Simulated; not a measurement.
Al on the Hf site + O vacancy in metastable polar orthorhombic HfO2 (the name describes the start): one set of geometries, relaxed with PBE, evaluated (PAW, plane waves to 420 eV, 500 eV under r2SCAN) with PBE, r2SCAN.

Details: 96-site cell; 2×2×2 shifted k-points; start: the Hf site; O(1) 2.04 Å away; charged states image-corrected; no spin–orbit coupling; finite-size errors of tenths of an eV; relaxed from one start, so a lower configuration may exist; flagged in the runs: a host whose relaxation on this sampling wasn't shown to rest, a strain field that reaches the edge of the cell.

```
quantity                                                                     PBE  r2SCAN
--------------------------------------------------------------------------  ----  ------
host gap (eV)                                                               4.36    4.88
ε(+1/0) above the VBM (eV)                                                  3.31    3.65
neutral formation energy against fcc Al, hcp Hf, O2 molecule in a box (eV)  7.74    8.52
largest moment on one atom at charge 0 (μB)                                 0.05    0.05
```

PBE narrows the gap by 0.52 eV against r2SCAN, the highest level run, and puts the level shown 0.34 eV lower above the valence-band maximum (from the rounded values).

The program is a quantum-chemistry and plane-wave code.
